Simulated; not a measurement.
Defect migration in 3C silicon carbide: interstitial Be, charge state +2. All values below come from PBE, PAW (plane waves to 420 eV).

Cell of 64 host sites held at the relaxed PBE lattice; a 2×2×2 k-point mesh shifted by half a step; Fermi-Dirac width 0.01 eV, spin-restricted; finite-size errors left in. Energies are static. The charge state is imposed; whether it is stable for some Fermi level was not computed. Sites that were not tried may lie lower.

Barriers: single points on a 3×3×3 k-point mesh shifted by half a step at the bands' geometries.

Relaxed starting cell (atoms counted from 1):

```
CELL_PARAMETERS angstrom
      8.76000     0.00000     0.00000
      0.00000     8.76000     0.00000
      0.00000     0.00000     8.76000
ATOMIC_POSITIONS crystal
  Si 0.99922 0.99937 0.00003
  Si 0.99953 0.99965 0.50107
  Si 0.99953 0.50041 0.00030
  Si 0.99922 0.50069 0.50136
  Si 0.50028 0.99966 0.00031
  Si 0.50055 0.99937 0.50136
  Si 0.50055 0.50069 0.00003
  Si 0.50027 0.50040 0.50105
  C  0.12857 0.12871 0.37201
  C  0.12376 0.12391 0.87401
  C  0.12376 0.62671 0.37683
  C  0.12516 0.62446 0.87625
  C  0.62658 0.12389 0.37683
  C  0.62432 0.12530 0.87626
  C  0.62432 0.62445 0.37542
  C  0.62491 0.62504 0.87568
  Si 0.98749 0.25004 0.25069
  Si 0.99839 0.25002 0.75069
  Si 0.99839 0.75003 0.25068
  Si 0.99926 0.75004 0.75069
  Si 0.51231 0.25001 0.25069
  Si 0.50140 0.25003 0.75069
  Si 0.50140 0.75004 0.25069
  Si 0.50052 0.75003 0.75069
  C  0.12856 0.37137 0.12938
  C  0.12377 0.37615 0.62737
  C  0.12376 0.87334 0.12456
  C  0.12516 0.87561 0.62513
  C  0.62657 0.37615 0.12456
  C  0.62431 0.37477 0.62511
  C  0.62432 0.87561 0.12596
  C  0.62491 0.87501 0.62570
  Si 0.24988 0.98762 0.25068
  Si 0.24989 0.99853 0.75070
  Si 0.24989 0.51244 0.25070
  Si 0.24989 0.50154 0.75068
  Si 0.74991 0.99852 0.25070
  Si 0.74990 0.99940 0.75068
  Si 0.74990 0.50154 0.25068
  Si 0.74989 0.50066 0.75069
  C  0.37123 0.12869 0.12935
  C  0.37602 0.12391 0.62737
  C  0.37601 0.62672 0.12456
  C  0.37465 0.62444 0.62510
  C  0.87321 0.12391 0.12457
  C  0.87548 0.12528 0.62510
  C  0.87548 0.62444 0.12594
  C  0.87487 0.62506 0.62571
  Si 0.24989 0.25003 0.98828
  Si 0.24989 0.25003 0.51309
  Si 0.24989 0.75004 0.99917
  Si 0.24989 0.75003 0.50221
  Si 0.74991 0.25003 0.99917
  Si 0.74990 0.25003 0.50221
  Si 0.74990 0.75004 0.00006
  Si 0.74990 0.75003 0.50132
  C  0.37123 0.37136 0.37201
  C  0.37601 0.37617 0.87400
  C  0.37601 0.87335 0.37682
  C  0.37465 0.87561 0.87627
  C  0.87319 0.37616 0.37682
  C  0.87548 0.37477 0.87626
  C  0.87548 0.87560 0.37543
  C  0.87487 0.87501 0.87567
  Be 0.24991 0.25003 0.25068
```
Cell charge +2.

End state 1 differs by these moves (Å; atoms that move under 0.08 Å are left out):

```tsv
atom	element	Δx	Δy	Δz
4	Si	-0.10	-0.01	-0.01
8	Si	0.11	0.00	0.00
17	Si	0.10	-0.01	-0.01
21	Si	-0.11	0.00	0.00
33	Si	0.00	0.11	-0.01
35	Si	0.00	-0.11	-0.11
36	Si	0.00	-0.01	0.11
49	Si	0.00	-0.01	0.11
50	Si	0.00	-0.11	-0.11
52	Si	0.00	0.11	-0.01
57	C	0.00	0.06	0.06
65	Be	0.00	2.19	2.19
```

### Question
Estimate the forward and backward barriers to end state 1 that PBE, PAW returns for this input.

### Answer
forward 2.45 eV, backward 2.45 eV; at the saddle point atom 65 has neighbours C at 2.02, 2 C at 2.04, 2 C at 2.25, C at 2.27; 2 Si at 2.04, Si at 2.05, Si at 2.17 Å. The program found a first-order saddle point.
